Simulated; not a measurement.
## Worked sum: surface energy of the Pt(111) slab, the mean of its two faces

Consider the surface energy of the Pt(111) slab, the mean of its two faces. Reaction: 18 Pt (fcc) → cell A.

A: a slab of Pt (fcc, Fm-3m) cut along (111), 18 atoms, hexagonal cell of 2.81 Å (6.8 Å²), symmetry P-3m1, 39.0 Å thick under 16 Å of vacuum, in-plane vectors held at the crystal's; planes from bottom to top: Pt × 18; all atoms within 0.5 Å of the crystal's sites, so no reconstruction; spin state with PBE: run without spin.

The program with PAW potentials; structures come from PBE relaxations, nuclei static, no net charge. The program runs with its default PAW set. Other levels take these structures. The lattices are those relaxed with PBE, so at other levels the solids can be strained, which adds to the spread. A dispersion term (D3(BJ), or D4 for r2SCAN) was computed beside these levels and is taken off wherever the name lacks it. The runs are scalar-relativistic, without spin-orbit coupling.

Total energies of the cells in eV, at zero smearing width. They compare only within one column; the weights balance every element.

```json
[
 {"cell": "A: Pt(111) slab", "atoms": "18", "weight": "+1", "r2SCAN+D4": "-225664.78963", "PBE": "-225413.02615"},
 {"cell": "Pt (fcc)", "atoms": "1", "weight": "−18", "r2SCAN+D4": "-12537.03047", "PBE": "-12523.01795"}
]
```

r2SCAN+D4: (-225664.78963) − 18 × (-12537.03047) = 1.7588 eV; dividing by 2 × 6.832 Å² and converting at 16.022 J/m² per eV/Å² gives 2.06 J/m².

PBE: (-225413.02615) − 18 × (-12523.01795) = 1.2970 eV; dividing by 2 × 6.832 Å² and converting at 16.022 J/m² per eV/Å² gives 1.52 J/m².
